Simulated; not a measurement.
Consider a 16-atom supercell of P in the black-P type structure (space group Cmce, No. 64; a = 3.350 Å, b = 9.898 Å, c = 3.827 Å; layered, stacked along the Cartesian y axis) at its relaxed geometry. At this level of theory the cell contracts strongly on relaxation (c from 4.38 to 3.83 Å) and has no band gap, whereas real black P at ambient pressure is a less dense semiconductor; the values below belong to the contracted, gapless host.

All numbers come from PBEsol-D3(BJ) (PAW; 420 eV plane waves; spin-orbit coupling left out).

Before the change:

The pressure is 0.0 GPa and the mean distance from the defect site to its nearest host atoms is 224 pm.

Modification: a neutral As on a P site, atoms relaxed at fixed cell, starting from a slightly rattled geometry.

Task: How does this affect the largest displacement of a host atom from its site in the perfect cell?

Result: The largest displacement of a host atom from its site in the perfect cell amounts to 0.10 Å.

Task: What does the calculation give for the pressure after the change?

Result: The pressure goes from zero to 1.1 GPa.

Task: Predict the new mean distance from the defect site to its nearest host atoms.

Result: The mean distance from the defect site to its nearest host atoms rises by 11.5 pm to 235 pm.

The cell is small, so the values are those of an ordered compound at a high defect concentration; dilute-limit values will differ. All final runs are without spin polarisation. The defect cell is not spin-polarised.
